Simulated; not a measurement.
Worked example: self-consistent single point of Zr (P-3m1, 2 atoms in the cell) in the unnamed code.

Computed with PBE, PAW files (plane waves; the unnamed code).

```
CELL_PARAMETERS angstrom
      1.62308    -2.81125     0.00000
      1.62308     2.81125     0.00000
      0.00000     0.00000     5.17575
ATOMIC_POSITIONS crystal
  Zr 0.33333 0.66667 0.25966
  Zr 0.66667 0.33333 0.75000
```

Reference input (self-consistent single point, DFT, PBE, plane waves, PAW files): basis.ecutwfc = 420 eV; kpoints.mp_grid.grid = 12 12 7; hamiltonian.xc = pbe; hamiltonian.pseudopotentials = {kind: paw} (the program's default PAW files); scf.occupations.method = gaussian; scf.occupations.width = 0.1 eV. This run's input differs from it in these lines:

Unnamed-code input:
```diff
@@ -12,3 +12,3 @@
   mp_grid:
-    grid: [12, 12, 7]
+    grid: [7, 7, 4]
 hamiltonian:
```

Log, with long lists cut:

```
SCF iter   1: F=—  HF=-8367.894372 eV  |F-HF|=—  |Δ(HF+E_count)|=         —  Δρ=2.94e-2  dr2=5.48e-1  ethr=3.10e-3  ⟨swp⟩=5.0  Hψ=1919  notcnv=0
all-band conjugate gradients solve this SCF's bands
preconditioner: auto → none
SCF iter   2: F=—  HF=-8367.727376 eV  |F-HF|=—  |Δ(HF+E_count)|=   1.67e-1  Δρ=1.13e-2  dr2=7.01e-2  ethr=2.28e-3  ⟨swp⟩=2.8  Hψ=1022  notcnv=0  defer=3
   [... lines left out ...]
SCF iter   4: F=—  HF=-8367.716181 eV  |F-HF|=—  |Δ(HF+E_count)|=   1.47e-2  Δρ=2.60e-3  dr2=2.07e-3  ethr=2.92e-4  ⟨swp⟩=2.2  Hψ=698  notcnv=0  defer=3
SCF iter   5: F=—  HF=-8367.716223 eV  |F-HF|=—  |Δ(HF+E_count)|=   4.25e-5  Δρ=3.89e-4  dr2=2.59e-5  ethr=8.61e-6  ⟨swp⟩=2.3  Hψ=848  notcnv=0  defer=3
SCF iter   6: F=—  HF=-8367.716233 eV  |F-HF|=—  |Δ(HF+E_count)|=   9.41e-6  Δρ=3.64e-5  dr2=2.38e-7  ethr=1.08e-7  ⟨swp⟩=2.0  Hψ=778  notcnv=0  defer=3
SCF iter   7: F=-8367.716233 eV  HF=-8367.716233 eV  |F-HF|=1.06e-9  |Δ(HF+E_count)|=   4.27e-8  Δρ=3.43e-6  dr2=1.71e-9  ethr=4.17e-10  ⟨swp⟩=5.2  Hψ=1987  notcnv=0
SCF 1 converged in 7 iterations: F = -8367.716233 eV  dr2 = 1.71e-9
Free energy (F): -8367.716233 eV
Internal energy: -8367.704145 eV  (E = F + TS)
E sigma→0 (E₀):  -8367.710189 eV
Entropy (-TS):   -0.012088 eV (-6.044 meV/atom)
Fermi energy:    13.823983 eV
--- Forces (eV/Å), atoms counted from 1 ---
  atom   1  Zr    -0.00000000    -0.00000000    -0.17238007
  atom   2  Zr    -0.00000000     0.00000000     0.17238007
--- Stress (GPa, compression-positive) ---
       -0.630377      -0.000000      -0.000000
        0.000000      -0.630377       0.000000
       -0.000000       0.000000      -0.780740
  P = ⅓ Tr σ = -0.6805 GPa (-6.805 kbar)
  The stress holds the Pulay correction. Without it, at fixed plane waves, as pw.x and ABINIT print it: P = -0.6864 GPa
```

The run converged in 7 iterations. Against the reference run the free energy hardly moves (within 1 meV/atom), the pressure goes from -0.73 to -0.68 GPa, the zz stress (positive for compression) goes from -0.47 to -0.78 GPa and the largest force hardly changes (0.174 to 0.172 eV/Å).

The starting cell has typed, rounded lattice constants, without a prior relaxation at this level. Its lattice was rescaled by up to half a per cent. One atom was moved a little off its site on purpose. The unnamed code's pressure includes its estimate of the finite-basis (Pulay) stress.
